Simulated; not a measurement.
Take WS₂ (space group P6_3/mmc, No. 194; layered, stacked along the Cartesian z axis) as the base.

```
CELL_PARAMETERS angstrom
      3.15413     0.00000     0.00000
     -1.57707     2.73156     0.00000
      0.00000     0.00000    12.14083
ATOMIC_POSITIONS crystal
  W  0.66667 0.33333 0.75000
  W  0.33333 0.66667 0.25000
  S  0.66667 0.33333 0.37970
  S  0.33333 0.66667 0.87970
  S  0.33333 0.66667 0.62030
  S  0.66667 0.33333 0.12030
```

Cartesian axes are those of the cell as printed.

Calculations: DFT with PBE-D3(BJ), PAW potentials and a 420 eV plane-wave cutoff, no spin-orbit coupling.

Perturbation: tensor shear ε_xz = +1.67 % (engineering shear γ = 0.0334); the atoms relax in the strained cell.

Task: Predict the stress tensor and what it implies for the stiffness.

Result: Stress of the strained cell less that of the base (GPa, compression positive):
```
   0.01    0.00   -0.67
   0.00    0.08    0.00
  -0.67    0.00    0.19
```

Then −Δσ/γ with γ = 2ε = 0.0334 gives secant stiffness values (nonlinear terms included at this strain): C55 ≈ 20 GPa.

Whether these cells are dynamically stable was not tested.
